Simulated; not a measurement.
Consider CdO in the rock salt structure (space group Fm-3m, No. 225; a = 4.7082 Å).

Computed with Kohn–Sham DFT with the r2SCAN functional, run with PAW and 500 eV plane waves, no SOC, earlier PAW set.

Before the change:

| Property | Value |
|---|---|
| Magnetic state | not spin-polarised |
| Density | 8.17 g/cm³ |

One thing is altered: full substitution Cd → Mn, then cell and atoms are relaxed.

Question: What does the calculation give for the magnetic state and density after the change?

Answer: The magnetic state changes from not spin-polarised to ferromagnetic; the density decreases by 2.83 g/cm³, from 8.17 g/cm³ to 5.34 g/cm³.

Whether these cells are dynamically stable was not tested. No Hubbard U is applied and the magnetic state is the run's own (MnO ferromagnetic); other magnetic orders, which need larger cells, were not tried and can change the gap. In its common phase, real MnO is an antiferromagnetic insulator at low temperature.
